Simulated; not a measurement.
## Step by step: formation energy of Li3TeH (anti-perovskite, Pm-3m) from the elements

This concerns the formation energy of Li3TeH (anti-perovskite, Pm-3m) from the elements. Reaction: Te (P3₁21) + 3 Li (bcc) + 1/2 H2 (gas) → Li3TeH (anti-perovskite). Negative: the products are lower in energy. The value is per atom of the solid.

Li3TeH (anti-perovskite, Pm-3m), 5 atoms in the cell; this is a structure built by hand that this text hasn't matched to a measured one. Conventional cell: a = b = c = 4.075 Å, α = β = γ = 90.00°.

Method: PAW, neutral cells at 0 K with nuclei at rest, on structures from PBE+D3(BJ). The program runs with its default PAW set. Other levels take these structures. The lattices are those relaxed with PBE+D3(BJ), so at other levels the solids can be strained. The runs are scalar-relativistic, without spin-orbit coupling.

Total energies of the cells in eV, at zero smearing width. They compare only within one column; the weights balance every element.

```
cell                      atoms  weight     r2SCAN+D4
------------------------  -----  ------  ------------
Li3TeH (anti-perovskite)      5      +3   -7630.74321
Te (P3₁21)                    3      −1  -20984.87285
Li (bcc)                      1      −9    -205.12501
H2 (gas)                      2    −3/2     -31.89039
```

r2SCAN+D4: 3 × (-7630.74321) − (-20984.87285) − 9 × (-205.12501) − 3/2 × (-31.89039) = -13.396 eV; dividing by 15 atoms gives -0.89 eV/atom.

What follows from the r2SCAN+D4 value: A formula unit of Li3TeH has 5 atoms, so it forms with -0.8931 × 5 = -4.466 eV, or -430.9 kJ/mol at 96.485 kJ/mol per eV.
